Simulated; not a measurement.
This concerns the formation energy of Ti3CuC2 (P6₃/mmc) from the elements. Reaction: 2 C (graphite) + Cu (fcc) + 3 Ti (hcp) → Ti3CuC2 (P6₃/mmc). Negative: the products are lower in energy. The value is per atom of the solid.

Ti3CuC2 (P6₃/mmc), 12 atoms in the cell; this is a structure built by hand that this text hasn't matched to a measured one; spin state with PBE: run without spin, k-point mesh 12×12×2 on the run's own vectors.
```xyz
12
Lattice="3.0311 0.0000 0.0000 -1.5156 2.6250 0.0000 0.0000 0.0000 17.6280" Properties=species:S:1:pos:R:3 pbc="T T T"
Ti     1.5156     0.8750     6.4307
Ti     0.0000     1.7500    11.1972
Ti     0.0000     1.7500    15.2447
Ti     1.5156     0.8750     2.3832
Ti     0.0000     0.0000     8.8140
Ti     0.0000     0.0000     0.0000
Cu     0.0000     0.0000    13.2210
Cu     0.0000     0.0000     4.4070
C      0.0000     1.7500     7.5304
C      1.5156     0.8750    10.0976
C      1.5156     0.8750    16.3444
C      0.0000     1.7500     1.2836
```

C (graphite, P6₃/mmc), 4 atoms in the cell, k-point mesh 18×18×6 on the run's own vectors. Conventional cell: a = 2.465 Å, b = 2.465 Å, c = 6.742 Å, α = 90.00°, β = 90.00°, γ = 120.00°.

Cu (fcc, Fm-3m), 1 atom in the cell; spin state with PBE: run without spin, k-point mesh 28×28×28 on the run's own vectors. Conventional cell: a = b = c = 3.563 Å, α = β = γ = 90.00°.

Ti (hcp, P6₃/mmc), 2 atoms in the cell; spin state with PBE: run without spin, k-point mesh 24×24×14 on the run's own vectors. Conventional cell: a = b = 2.887 Å, c = 4.577 Å, α = β = 90.00°, γ = 120.00°.

Computed with an electronic-structure code (plane waves, PAW), the program's default PAW set, cutoff 420 eV, 500 eV for r2SCAN. The structures are at rest with PBE+D3(BJ); other levels are single points on them. Neutral cells; Fermi-Dirac smearing of at most 0.10 eV in the solids, energies taken to zero width. The lattices are those relaxed with PBE+D3(BJ), so at other levels the solids can be strained, which adds to the spread. A dispersion term (D3(BJ), or D4 for r2SCAN) was computed beside these levels and is taken off wherever the name lacks it. Static lattices, no vibrational contributions. No structure search was made; lower ones may exist.

Task: Give the value at the level PBE.

Result: -0.59 eV/atom, for 2 C (graphite) + Cu (fcc) + 3 Ti (hcp) → Ti3CuC2 (P6₃/mmc).

Task: List the value at the remaining levels and say how far they part.

Result: 
```csv
Method,value (eV/atom),less PBE
PBE+D3(BJ),-0.61,-0.02
r2SCAN+D4,-0.69,-0.10
```

The levels shown span 0.10 eV/atom, from r2SCAN+D4 (-0.69) to PBE (-0.59).

The program is a first-principles code.
